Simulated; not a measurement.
A 32-atom cell of Zn(O,S) started in the wurtzite structure, site fractions O 0.062, S 0.938, short-range order -0.07 in the first shell of the mixed sites (0 is random, a negative value favours unlike neighbours), space group P3m1 at the end, an ordered arrangement that its symmetry holds. The mixed sublattice has 16 sites.

The mixing enthalpy is taken against the end members in the wurtzite type (which need not be the stable form of ZnS), relaxed in the same cell and mesh.

Level of theory: PBE (plane waves to 420 eV, PAW). No spin–orbit coupling; PBE gaps are too small against experiment. Its k-point mesh 4×4×2, Fermi–Dirac width 0.01 eV.

```
cell      energy at zero smearing (eV)
--------  ----------------------------
ZnO                         -62189.539
ZnS                         -67563.657
Zn16OS15                    -67227.088
```

### Question
Work out the mixing enthalpy per mixed site and the interaction parameter Ω of a regular solution.

### Answer
With x = 15/16 of the second end member, ΔH = [-67227.088 − 1/16 × (-62189.539) − 15/16 × (-67563.657)] / 16 = 43 meV against the separate end members. Ω = ΔH / x(1 − x) = 733 meV.
